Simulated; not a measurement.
# TlBr: response to strain

Consider TlBr in the CsCl type structure (space group Pm-3m, No. 221).

```yaml
crystal:
  lattice:
    - [3.91453, 0.00000, 0.00000]
    - [0.00000, 3.91453, 0.00000]
    - [0.00000, 0.00000, 3.91453]
  atoms:
    - { symbol: Tl, position: [0.00000, 0.00000, 0.00000] }
    - { symbol: Br, position: [0.50000, 0.50000, 0.50000] }
```

Cartesian axes are those of the cell as printed.

Strains are applied to the cell and any free atomic positions relax; under biaxial strain the out-of-plane vector relaxes too.

Method: PBEsol (PAW; 420 eV plane waves; no SOC).

Notes on the quantities. energy relative to the base: free energy F.

```tsv
biaxial strain, plane normal [111], relaxed out of plane (%)	energy relative to the base (meV/atom)
-2.5	4.8
-2.08	3.3
-1.67	2.1
-1.25	?
-0.83	0.5
-0.42	0.1
0	0.0
```

**Question.** Fit ΔE = Aε² + Bε³ (ε in %) to the rows shown and predict the withheld row.

**Answer.** Least squares on the printed values gives A = 0.720 and B = -0.019 meV/atom (largest residual 0.0 meV/atom); this predicts 1.2 meV/atom, and the run gives 1.2 meV/atom, in agreement.

Stability against distortions was not tested.
